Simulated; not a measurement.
## LiF: I on a F site, symmetric start

Consider a 16-atom supercell of LiF in the rock salt structure (space group Fm-3m, No. 225; a = 3.990 Å) at its relaxed geometry.

Modification: a neutral I on a F site, symmetric start, atoms relaxed at fixed cell.

Method: r2SCAN, spin-orbit coupling left out. k-mesh 5×5×5 (Γ-centred); smearing 0.01 eV (Fermi–Dirac).

| quantity | base | changed | shift |
|---|---|---|---|
| pressure | 0.0 GPa | 31.5 GPa | +31.5 GPa |
| energy gained by relaxation | – | 3.71 eV | – |
| largest displacement of a host atom from its site in the perfect cell | – | 0.24 Å | – |
| mean distance from the defect site to its nearest host atoms | 2.00 Å | 2.23 Å | +0.235 Å |

Final structure:

```yaml
crystal:
  lattice:
    - [0.00000, 3.99020, 3.99020]
    - [3.99020, 0.00000, 3.99020]
    - [3.99020, 3.99020, 0.00000]
  atoms:
    - { symbol: I, position: [0.00000, 0.00000, 0.00000] }
    - { symbol: F, position: [0.00000, 0.00000, 0.50000] }
    - { symbol: F, position: [0.00000, 0.50000, 0.00000] }
    - { symbol: F, position: [0.00000, 0.50000, 0.50000] }
    - { symbol: F, position: [0.50000, 0.00000, 0.00000] }
    - { symbol: F, position: [0.50000, 0.00000, 0.50000] }
    - { symbol: F, position: [0.50000, 0.50000, 0.00000] }
    - { symbol: F, position: [0.50000, 0.50000, 0.50000] }
    - { symbol: Li, position: [0.25000, 0.25000, 0.25000] }
    - { symbol: Li, position: [0.27950, 0.27950, 0.72050] }
    - { symbol: Li, position: [0.27950, 0.72050, 0.27950] }
    - { symbol: Li, position: [0.27950, 0.72050, 0.72050] }
    - { symbol: Li, position: [0.72050, 0.27950, 0.27950] }
    - { symbol: Li, position: [0.72050, 0.27950, 0.72050] }
    - { symbol: Li, position: [0.72050, 0.72050, 0.27950] }
    - { symbol: Li, position: [0.75000, 0.75000, 0.75000] }
```

In so small a cell the defect repeats every few ångströms: this is an ordered compound, not a dilute defect. The defect started on the symmetric site and kept its symmetry, so it may sit on a saddle. The defect cell was run spin-polarised and ends with 0.0 μB, as expected: iodine replaces fluorine as a closed-shell anion of the same charge.
